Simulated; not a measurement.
The parent structure is YN in the rock salt structure (space group Fm-3m, No. 225; a = 4.896 Å). Axes: x, y, z lie along the cube axes.

Computed with plane-wave PAW DFT at the r2SCAN level (unnamed code 500 eV), no spin-orbit coupling.

Before the change:

```
Item                                 Value
-------------------  ---------------------
Smallest direct gap                0.98 eV
Valley order         X along ⟨100⟩ 0.58 eV
```

Now apply this change: tensor shear ε_xy = +1.43 % (engineering shear γ = 0.0286), atoms relaxed at fixed cell.

Problem. What does the calculation give for the smallest direct gap, energy relative to the base and valley order after the change?

Solution. The smallest direct gap drops by 0.09 eV to 0.89 eV; the energy increases by 4.9 meV/atom; the valley order (the lowest conduction-band minima on the path, energy above the VBM, named in the base's zone) goes from X along ⟨100⟩ 0.58 eV to X along [001] 0.51 eV; X along [100] 0.51 eV.

The cells carry an imposed strain or load. No phonon test of stability was made.
